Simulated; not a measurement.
```yaml
crystal:
  lattice:
    - [3.82145, 3.82098, 3.82113]
    - [3.82186, -3.82138, 3.82113]
    - [3.82186, -3.82138, -3.82113]
  atoms:
    - { symbol: Rh, position: [0.00083, 0.74905, 0.75013] }
    - { symbol: Ir, position: [0.25110, 0.99954, 0.75036] }
    - { symbol: Ir, position: [0.00000, 0.50018, 0.49982] }
    - { symbol: Ir, position: [0.49949, 0.25035, 0.75017] }
    - { symbol: Ir, position: [0.25107, 0.74887, 0.50125] }
    - { symbol: Ir, position: [0.74890, 0.50075, 0.74936] }
    - { symbol: Rh, position: [0.99917, 0.25070, 0.25012] }
    - { symbol: Rh, position: [0.50000, 0.99864, 0.50136] }
    - { symbol: Rh, position: [0.25007, 0.50088, 0.25066] }
    - { symbol: Rh, position: [0.74992, 0.25136, 0.50013] }
    - { symbol: Ir, position: [0.50051, 0.74932, 0.25015] }
    - { symbol: Rh, position: [0.00000, 0.00021, 0.99979] }
    - { symbol: Rh, position: [0.25008, 0.24979, 0.99872] }
    - { symbol: Rh, position: [0.74993, 0.99941, 0.24904] }
    - { symbol: Ir, position: [0.50000, 0.50113, 0.99887] }
    - { symbol: Ir, position: [0.74893, 0.74982, 0.00006] }
```

Computed with r2SCAN (plane waves to 500 eV, PAW). No spin–orbit coupling. Its k-point mesh 6×6×6, Fermi–Dirac width 0.05 eV.

The cell above is the relaxed one.

Question: Work out from the relaxed cell above the composition and order of this alloy, its volume per atom and its bond lengths.

Answer: A 16-atom cell of (Rh,Ir) started in the face-centred cubic structure, site fractions Rh 0.500, Ir 0.500, short-range order 0.00 among the nearest mixed sites of the first mixed sublattice (0 is random, a negative value favours unlike neighbours), space group C2 at the end.
The volume per atom comes out as 13.95 Å³ and the Ir–Rh bonds (within 1.22 times the sum of covalent radii) comes out as 2.701 Å on average, from 2.691 to 2.712 (48). The Rh–Rh bonds (within 1.22 times the sum of covalent radii) is 2.707 Å on average, from 2.698 to 2.719 (24) and the Ir–Ir bonds (within 1.22 times the sum of covalent radii) is 2.698 Å on average, from 2.689 to 2.705 (24).
